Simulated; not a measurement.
Starting geometry of a relaxation of a model of amorphous Si22O45 on fcc Al (111), as a machine-learned potential (CHGNet) left it. It is a model cell: composition and starting density were chosen by hand.

```
CELL_PARAMETERS angstrom
      8.57429     0.00000     0.00000
      0.00000     9.90074     0.00000
      0.00000     0.00000    21.20340
ATOMIC_POSITIONS crystal
  Al 0.00087 0.03324 0.92471
  Al 0.13486 0.29440 0.00386
  Al 0.01434 0.55268 0.92658
  Al 0.15225 0.80163 0.00819
  Al 0.31879 0.06237 0.01280
  Al 0.46910 0.30319 0.92451
  Al 0.32982 0.54131 0.01511
  Al 0.50091 0.80323 0.02003
  Al 0.67779 0.07313 0.00666
  Al 0.82189 0.29541 0.91850
  Al 0.67460 0.53461 0.99666
  Al 0.84070 0.80065 0.00579
  Al 0.16050 0.07956 0.12257
  Al 0.00044 0.32798 0.11784
  Al 0.16346 0.58219 0.12795
  Al 0.99802 0.83175 0.12033
  Al 0.49485 0.08754 0.12584
  Al 0.33391 0.33362 0.12737
  Al 0.49801 0.57804 0.12626
  Al 0.33425 0.83139 0.13138
  Al 0.82302 0.08240 0.12099
  Al 0.66887 0.33494 0.12569
  Al 0.83513 0.57644 0.12642
  Al 0.66488 0.83050 0.12909
  Al 0.98852 0.99634 0.23341
  Al 0.15805 0.24830 0.22917
  Al 0.99452 0.49186 0.23773
  Al 0.15942 0.74384 0.23583
  Al 0.31897 0.00068 0.23322
  Al 0.49284 0.24837 0.23447
  Al 0.32730 0.49776 0.23528
  Al 0.49695 0.74342 0.23892
  Al 0.65536 0.99422 0.23363
  Al 0.82956 0.24420 0.23092
  Al 0.66176 0.49822 0.23631
  Al 0.83259 0.74460 0.23164
  Al 0.05706 0.19655 0.42808
  Al 0.23396 0.45840 0.43053
  Al 0.05927 0.69896 0.35315
  Al 0.22588 0.95974 0.35176
  Al 0.38079 0.21298 0.35180
  Al 0.56281 0.46625 0.35484
  Al 0.40642 0.70261 0.35774
  Al 0.56799 0.94712 0.35335
  Al 0.73653 0.20856 0.34889
  Al 0.90338 0.45500 0.35604
  Al 0.73460 0.70363 0.43317
  Al 0.89964 0.94957 0.35282
  Si 0.13031 0.34648 0.69327
  Si 0.57310 0.10731 0.79625
  Si 0.25342 0.49780 0.81584
  Si 0.07886 0.35208 0.54810
  Si 0.33268 0.60959 0.68795
  Si 0.03489 0.17634 0.76212
  Si 0.66156 0.07497 0.59444
  Si 0.81364 0.49393 0.61565
  Si 0.99669 0.90322 0.81614
  Si 0.57352 0.81220 0.56590
  Si 0.80265 0.23344 0.80811
  Si 0.51173 0.24825 0.56287
  Si 0.73555 0.77693 0.65750
  Si 0.93648 0.96169 0.65707
  Si 0.53619 0.03610 0.69210
  Si 0.57251 0.66452 0.73782
  Si 0.35509 0.26496 0.80574
  Si 0.51352 0.27497 0.67651
  Si 0.54634 0.45774 0.59533
  Si 0.62256 0.89242 0.83387
  Si 0.72437 0.37685 0.73187
  Si 0.26590 0.88031 0.63365
  O  0.06849 0.53757 0.39495
  O  0.82751 0.96913 0.96695
  O  0.06208 0.03137 0.39689
  O  0.33204 0.71702 0.98314
  O  0.34736 0.99309 0.67872
  O  0.23005 0.78790 0.38759
  O  0.22992 0.28662 0.40163
  O  0.73237 0.04088 0.38672
  O  0.23291 0.74549 0.67670
  O  0.40108 0.54010 0.40079
  O  0.15491 0.46777 0.97650
  O  0.00519 0.01698 0.72906
  O  0.14483 0.32131 0.61918
  O  0.89939 0.78711 0.39511
  O  0.56110 0.29004 0.38380
  O  0.37974 0.84567 0.57370
  O  0.49058 0.46710 0.96591
  O  0.39899 0.04124 0.38603
  O  0.81404 0.86007 0.82122
  O  0.89763 0.28676 0.39310
  O  0.19522 0.16254 0.80913
  O  0.99276 0.21473 0.95177
  O  0.56478 0.79123 0.39999
  O  0.73446 0.53497 0.39700
  O  0.87997 0.41501 0.68262
  O  0.08760 0.52524 0.85150
  O  0.16901 0.96635 0.96784
  O  0.65409 0.95378 0.53802
  O  0.05198 0.21255 0.50906
  O  0.18951 0.50399 0.72067
  O  0.34099 0.28664 0.71841
  O  0.39473 0.55436 0.62014
  O  0.65072 0.21888 0.95522
  O  0.84663 0.08567 0.62059
  O  0.53357 0.76435 0.79773
  O  0.99816 0.71604 0.96095
  O  0.49797 0.97550 0.98585
  O  0.19809 0.45154 0.51036
  O  0.66296 0.71701 0.97701
  O  0.91012 0.43207 0.55607
  O  0.82727 0.47063 0.94347
  O  0.31887 0.22133 0.97087
  O  0.66285 0.52502 0.76172
  O  0.85554 0.65291 0.62700
  O  0.09015 0.92983 0.61362
```

Calculation: PBE, scalar-relativistic without spin-orbit coupling (plane waves to 420 eV, PAW). Sampling: a 2×2×1 Γ-centred mesh; Fermi-Dirac width 0.1 eV; no spin polarisation. The cell may change along c alone.

Cut-offs for bonds: Al-Al 2.66 Å, Al-Si 2.55 Å, Al-O 2.06 Å, Si-Si 2.60 Å, Si-O 1.92 Å, O-O 1.58 Å. Two cations that share two anions don't count as bonded, nor two that share one unless they lie closer than Al-Al 2.59 Å, Al-Si 2.48 Å, Si-Si 2.38 Å.

### Question
What does the relaxation do?

### Answer
The energy falls by 45 meV/atom in 26 steps, and the largest force component goes from 1.73 to 0.028 eV/Å. The run converged. The volume changes by -0.4 %, to 1792.8 Å³ (the energy change holds a step of up to some meV/atom where a fresh plane-wave basis is taken at the new cell). Stress components of up to 2.0 GPa stay. Mean coordination at one set of cut-offs (metal atoms count anions alone where O, N, F or Cl are present; crystal and film together): Al 1.56 to 1.56, Si 3.64 to 3.50, O 2.53 to 2.53.

### Question
Which 6 atoms move most, and how (Å, apart from the cell's own change and a common shift)?

### Answer

| atom | dx | dy | dz |
|---|---|---|---|
| Al47 | -0.65 | 0.81 | -0.04 |
| Al44 | -0.58 | 0.83 | -0.13 |
| O77 | -0.53 | 0.81 | -0.26 |
| O88 | -0.58 | 0.80 | -0.18 |
| Al5 | 0.21 | -0.95 | 0.21 |
| Al39 | -0.56 | 0.79 | 0.10 |
